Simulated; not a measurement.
The (110) surface of zinc-blende MgTe (a metastable polymorph) in its 1x1 cell (cut with top plane Mg + Te, bottom plane Mg + Te), outermost plane spacing 2.30 Å in the ideal cut

The numbers are results of r2SCAN, at the PBE geometry (plane waves to 500 eV, PAW), not measurements.

Set-up: 12 atoms, Mg6Te6, 11.5 Å thick at the start; mesh 6x4x1; 0.025 eV smearing; dipole correction on; single point; on the structure that PBE left under its start's symmetry; no spin, no spin-orbit, no U.

The surface energy (mean of both faces) is 0.38 J/m^2 and the ionisation potential (bulk valence edge below the top vacuum level) is 6.39 eV. The gap of the slab on its k-mesh is 3.10 eV and the highest filled level below the top vacuum level is 6.15 eV. The cost is roughly 100 core-seconds.
